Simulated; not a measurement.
SiC (zinc blende, 3C), cut as [100] wire, round, centred on bond, 0.70 nm across, surface passivated with hydrogen; geometry relaxed with PBE. The relaxation kept the symmetry of its start, so a lower minimum of less symmetry isn't excluded. The period along the axis is held at the bulk value. With PBE the gap on the k-mesh of the run is 3.06 eV. k-points: Γ-centred 1×1×6 mesh; occupations: Fermi-Dirac, 0.020 eV; spin polarisation not allowed. Scalar-relativistic, no spin-orbit coupling.

**Question.** What gap does HSE06 run with an electronic-structure code give on the same geometry and mesh?

**Answer.** 4.02 eV, wider by 0.96 eV.
